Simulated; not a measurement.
# The (113) surface of silicon (in the relaxation 1 B–Si bonds formed), 1 pair of surface atoms bonded, B on one of 4 surface atoms (three bonds, no cap there), Cl on every dangling bond elsewhere (bottom of the slab: built like the top, H on every dangling bond, free)

These are PBE (plane waves to 420 eV, PAW) values and carry that method's errors.

Model: 43-atom slab, 16.9 Å thick at the start with caps and adatoms, 4x5x1 mesh, Fermi-Dirac 0.025 eV, dipole correction, 4 atoms held, the rest relaxed; no symmetry held; no spin, no spin-orbit, no U. It is one candidate, not shown to be the stable structure of the face.

```yaml
gap_of_the_slab_on_its_k_mesh: 0.61 eV
highest_filled_level_below_the_top_vacuum_level: 5.89 eV
energy_released_by_relaxation: 2.98 eV
cost: around 21 core-minutes (rough)
```
